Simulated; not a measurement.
Band offsets of GaAs less AlAs at a (001) junction, both in the zinc blende type on the lattice of AlAs, plain interfaces, from a 6/6 superlattice relaxed at PBE. Every level ran on that geometry; hybrids on coarser meshes.

Values marked by level come from PBE (plane waves to 420 eV, PAW); HSE06 (plane waves to 420 eV, PAW); HSE06 with spin-orbit coupling (plane waves to 420 eV, PAW). Geometries and values that name no level are of the first. Values not marked SOC have no spin–orbit coupling; PBE gaps are too small against experiment. Its k-point mesh 8×8×1, Fermi–Dirac width 0.01 eV. HSE06 ran on meshes of its own (5×5×4, 4×4×1, 4×4×3); its edges and gaps are taken over the mesh and over extra points off it, mostly where PBE has its edges.

```csv
level,valence offset (eV),conduction offset (eV),alignment
PBE,+0.46,-0.86,type I
"HSE06 edges, PBE line-up",?,?,?
HSE06,?,?,–
HSE06+SOC,?,?,?
```

Problem. Fill in the missing entries.

Solution. 
- HSE06 edges, PBE line-up, valence offset (eV): +0.50
- HSE06 edges, PBE line-up, conduction offset (eV): -0.60
- HSE06 edges, PBE line-up, alignment: type I
- HSE06, valence offset (eV): +0.52
- HSE06, conduction offset (eV): -0.58
- HSE06+SOC, valence offset (eV): +0.53
- HSE06+SOC, conduction offset (eV): -0.57
- HSE06+SOC, alignment: type I

Against the last row, PBE's valence offset differs by -0.07 eV and its conduction offset by -0.29 eV (PBE less that row).
